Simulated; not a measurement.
## Amorphous Zr20O41Mg

It comes from a melt-quench run on a machine-learned potential (CHGNet), relaxed afterwards by DFT. O atoms were pushed apart under 1.9 Å during the dynamics, to hinder bonds among them. The hot cell started wider than the set density and was brought back towards it in steps. It is the lowest in DFT energy of 2 quenches. It is a model cell: composition and starting density were chosen by hand, and all elements were melted together. No dispersion term was used. Cycles of charging and discharging annealed it further.

Methods: PBE, scalar-relativistic without spin-orbit coupling; r2SCAN, scalar-relativistic without spin-orbit coupling; HSE06, scalar-relativistic without spin-orbit coupling. Geometry, pressure, stress and energy are those of the PBE run. Its sampling: a 2×2×2 Γ-centred mesh; Fermi-Dirac width 0.02 eV; no spin polarisation. Other functionals are single points at the zone centre (r2SCAN at 500 eV; exact exchange cut at the cell's faces), free to take moments where seeds were set. At PBE the levels at the filled edge of the gap are localised (band-tail or defect states), and the nearest spread-out levels lie 3.9 eV apart at the zone centre.

- Number of atoms in the cell = 62
- Density (held, not predicted) = 5.24 g/cm^3
- Volume per atom = 86.5 bohr³
- Pressure on a 2×2×2 Γ-centred mesh = -2.39 GPa
- Largest force and stress component on that mesh (the relaxation ran on the zone centre alone) = 0.11 eV/Å and 2.9 GPa
- Energy relative to monoclinic ZrO2 + rock-salt MgO (lowest mix at this level among the phases computed, not always the ambient ones) = 0.148 eV/atom
- Level gap on a 2×2×2 Γ-centred mesh (PBE) = 3.46 eV
- Level gap at the zone centre (PBE) = 3.54 eV
- Level gap at the zone centre (r2SCAN) = 4.01 eV
- Level gap at the zone centre (HSE06) = 5.12 eV

Cut-offs for bonds: Zr-Zr 3.41 Å, Zr-O 2.58 Å, Zr-Mg 3.30 Å, O-O 1.58 Å, O-Mg 2.48 Å, Mg-Mg 3.19 Å. Two cations that share two anions don't count as bonded, nor two that share one unless they lie closer than Zr-Zr 3.32 Å, Zr-Mg 3.21 Å, Mg-Mg 3.10 Å.

- Mean coordination of Zr by anions = 6.40 (3 with 5, 6 with 6, 11 with 7)
- Mean coordination of O = 3.24 (1 with 2, 29 with 3, 11 with 4)
- Mean coordination of Mg by anions = 5.00 (1 with 5)
- Mean Zr-O bond = 2.169 Å (spread 0.107 Å, 128 counted)
- Mean O-Mg bond = 2.085 Å (spread 0.080 Å, 5 counted)

Its density started from a set value of 5.24 g/cm³. The quench (nominally 300 K/ps over its main leg) was far faster than any real one, so the model tends to hold more defects than a real film. One small periodic cell is one sample of the glass; other quenches scatter about these values. The volume was held where the preparation left it and the shape relaxed, at a PBE pressure of -2.4 GPa (tension). Stress components on the final sampling reach 2.9 GPa. Cycles of charging lowered its energy after that relaxation.
